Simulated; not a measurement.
Cost and result by functional for the adsorption energy of Cl on the 1x1 (111) surface of fluorite-type NiSi2 (cut with top plane Si), one in a 2x2 cell, started at the site 'top Si', in the program (plane waves, PAW). Single points on the PBE structure, on one kind of machine; costs are rough ratios of the slab run's core time (references not counted) to the cheapest single point. r2SCAN's cost holds its higher cutoff (500 against 420 eV). Differences are taken against r2SCAN for comparison alone: no measured value is at hand, so the table doesn't rank accuracy.

Host crystal: fluorite-type NiSi2, a metal or without a clear band gap (PBE).

Set-up: 37 atoms, 7.6 Å thick at the start under the adsorbate (thin: gaps and levels are the slab's own); mesh 4x4x1; 0.1 eV smearing; dipole correction on; 16 atoms held, the rest relaxed; start symmetry kept, larger cells not searched; no spin (magnetic order not tried), no spin-orbit, no U, no dispersion correction. At the end it is bonded to Si. In PBE it is, or lies within 0.03 eV of, the lowest of the starts that converged. These notes are the PBE run's. Adsorption energies are against ½ Cl2(g). A negative adsorption energy means that the adsorbate is more stable on the surface than in its reference.

```tsv
functional	relative cost	adsorption energy (eV)	less r2SCAN (eV)
RPBE	1	-1.93	0.33
r2SCAN	2	-2.27	0.00
PBE (the relaxed run's value)	–	-2.02	0.24
```

The values span 0.33 eV, while the single points' costs differ by a factor of roughly 2. Differences are of unrounded values.

The program is an electronic-structure code.
